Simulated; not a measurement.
# Magnetic orders in P4/mmm SrVHO2

Start from SrVHO2 (space group P4/mmm, No. 123; a = 3.936 Å, c = 3.719 Å; ferromagnetic; the known oxyhydride SrVO2H, with hydride between the V atoms along c).

Each order is relaxed in cell and atoms; arrows give the starting signs on the magnetic atoms.

Method: PBE, no spin-orbit coupling.

Notes on the quantities. energy relative to the base: σ→0; to 0.01 eV only: unlike meshes or grids.

| variant | shortest interatomic distance | largest site moment | energy relative to the base |
|---|---|---|---|
| base | 185.9 pm | 1.28 μB | 0.00 eV/atom |
| ↑↓ start, q = (0, 0, 1/2), 10 atoms | 182.9 pm | 1.29 μB | 0.00 eV/atom |
| ↑↓ start, q = (0, 1/2, 1/2), 10 atoms | ? | 1.18 μB | -0.02 eV/atom |
| ↑↓ start, q = (0, 1/2, 0), 10 atoms | 184.3 pm | 1.17 μB | -0.02 eV/atom |
| ↑↓ start, q = (1/2, 1/2, 1/2), 10 atoms | 184.3 pm | ? | -0.02 eV/atom |
| ↑↓ start, q = (1/2, 1/2, 0), 10 atoms | 184.3 pm | ? | -0.02 eV/atom |
| non-magnetic | ? | – | +0.01 eV/atom |

Task: Complete the table.

Result: 
- ↑↓ start, q = (0, 1/2, 1/2), 10 atoms, shortest interatomic distance: 183.4 pm
- ↑↓ start, q = (1/2, 1/2, 1/2), 10 atoms, largest site moment: 1.04 μB
- ↑↓ start, q = (1/2, 1/2, 0), 10 atoms, largest site moment: 1.01 μB
- non-magnetic, shortest interatomic distance: 184.9 pm

Other magnetic orders, which the real material may have, were not ruled out. Stability against distortions was not tested. No Hubbard U is applied, and correlation can decide whether such a compound is a metal. Spin-polarised in the final run: ↑↓ start, q = (0, 0, 1/2), 10 atoms, base, ↑↓ start, q = (0, 1/2, 1/2), 10 atoms, ↑↓ start, q = (0, 1/2, 0), 10 atoms, ↑↓ start, q = (1/2, 1/2, 1/2), 10 atoms and ↑↓ start, q = (1/2, 1/2, 0), 10 atoms; the other runs are not.
